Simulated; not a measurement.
A periodic model of liquid or glassy (it is in mid-quench) In₁₆Ga₈O₃₆: The frame is taken from the quench, at a set temperature of 1080 K (mean kinetic temperature of the ramp that ends there 1127 K), run with the CHGNet potential and a short-range wall. O atoms were pushed apart under 1.9 Å during the dynamics, to hinder bonds among them. The volume is set by the preparation, not predicted. It is a model cell: composition and starting density were chosen by hand, and all elements were melted together. The stretch lasted under a few ps.

```
Ga2In4O9
1.0
    9.38864     0.00000     0.00000
    0.00000     9.38864     0.00000
    0.00000     0.00000     9.38864
In Ga O
16 8 36
Direct
  0.57771   0.53161   0.61554
  0.36395   0.85973   0.85649
  0.76050   0.85746   0.55283
  0.43635   0.12451   0.51990
  0.83420   0.54174   0.92977
  0.20084   0.52188   0.78326
  0.07246   0.07397   0.73200
  0.08587   0.60898   0.21163
  0.76061   0.99849   0.91858
  0.47523   0.76447   0.33768
  0.05072   0.26854   0.05219
  0.53908   0.65269   0.98004
  0.70947   0.45212   0.30104
  0.38445   0.09998   0.18203
  0.04932   0.23347   0.41131
  0.74529   0.20684   0.66596
  0.61197   0.26967   0.02071
  0.08932   0.89650   0.00708
  0.31642   0.45711   0.42610
  0.94581   0.52976   0.56431
  0.74100   0.10928   0.28557
  0.78972   0.78384   0.21190
  0.05110   0.85295   0.41705
  0.38861   0.23360   0.79958
  0.53625   0.27098   0.69290
  0.33363   0.51761   0.60658
  0.14871   0.17918   0.21009
  0.87053   0.27664   0.24295
  0.86436   0.61865   0.27320
  0.66379   0.45586   0.06679
  0.01151   0.48212   0.03564
  0.84186   0.98913   0.71537
  0.76206   0.45446   0.52614
  0.64908   0.05061   0.11957
  0.14336   0.86631   0.81290
  0.98897   0.55932   0.76263
  0.63280   0.52345   0.81461
  0.52552   0.54306   0.40387
  0.97762   0.29620   0.59327
  0.31845   0.65160   0.93371
  0.59175   0.84596   0.84670
  0.39815   0.97840   0.36585
  0.28461   0.62024   0.29256
  0.27951   0.97300   0.03195
  0.20429   0.30056   0.80477
  0.57645   0.77317   0.57310
  0.07340   0.00798   0.51545
  0.92708   0.72813   0.51831
  0.31809   0.06691   0.70161
  0.43006   0.23094   0.98838
  0.10316   0.84961   0.20230
  0.74379   0.21769   0.86717
  0.30308   0.27980   0.39772
  0.99901   0.07419   0.95016
  0.57336   0.26942   0.25853
  0.82810   0.92054   0.31972
  0.09759   0.48779   0.43096
  0.89788   0.76793   0.99308
  0.66386   0.09454   0.49760
  0.60555   0.77678   0.15662
```

The numbers are results of PBE, scalar-relativistic without spin-orbit coupling (plane waves to 420 eV, PAW), not measurements. Sampling: the zone centre alone; Fermi-Dirac width 0.1 eV; no spin polarisation.

Task: What static pressure (without the ions' kinetic part) does the frame have on this sampling and cutoff?

Result: 4.08 GPa

Task: Give the forces on the atoms.

Result: 
```csv
atom,Fx,Fy,Fz
In1,-1.98,1.18,-0.48
In2,-0.37,2.31,-1.40
In3,0.63,2.42,0.75
In4,-0.09,0.94,-0.25
In5,0.09,1.27,-1.08
In6,0.32,0.19,0.36
In7,0.80,-0.11,-0.55
In8,-0.62,-0.12,0.14
In9,-0.01,-2.27,1.41
In10,-1.42,-0.73,1.53
In11,-0.79,-0.07,-0.93
In12,0.53,-1.05,-0.30
In13,0.11,-1.03,-0.50
In14,-0.91,1.09,-0.30
In15,1.88,-0.15,-2.97
In16,2.21,1.05,-3.96
Ga17,1.60,-0.02,1.53
Ga18,-0.49,-0.03,0.00
Ga19,-0.45,4.28,-0.89
Ga20,0.67,-0.95,-0.06
Ga21,-0.81,1.72,0.44
Ga22,0.86,-2.74,-4.55
Ga23,-0.54,-0.48,-2.12
Ga24,-2.54,-0.86,0.89
O25,-0.27,0.98,-2.24
O26,1.05,0.82,2.04
O27,1.10,-0.81,1.15
O28,-0.26,-1.42,0.87
O29,-0.29,-0.74,-0.42
O30,0.40,1.23,0.56
O31,1.69,-0.59,0.91
O32,0.34,0.46,-0.80
O33,1.04,-0.50,0.13
O34,0.38,0.63,-1.58
O35,-0.29,-0.51,-0.10
O36,-0.96,-0.12,-1.35
O37,0.88,0.70,1.88
O38,-0.52,-0.01,-1.60
O39,-1.57,-1.20,2.99
O40,0.45,-0.73,-0.02
O41,-0.87,0.08,1.01
O42,0.14,-1.48,-0.84
O43,1.77,0.37,0.11
O44,0.93,-0.27,-0.16
O45,-0.82,0.14,1.06
O46,-2.41,-1.23,-1.23
O47,0.28,1.71,-0.34
O48,1.89,0.07,-0.18
O49,0.72,-0.36,0.37
O50,-0.58,-0.13,0.59
O51,-0.72,-1.52,2.40
O52,-0.08,0.89,5.03
O53,0.47,-4.20,0.58
O54,-0.74,0.26,0.37
O55,0.25,-1.21,-0.43
O56,0.93,3.82,3.19
O57,-1.11,-0.26,-0.46
O58,-1.14,0.96,1.41
O59,0.58,-0.77,-1.75
O60,-1.33,-0.91,0.13
```
(forces in eV/Å)
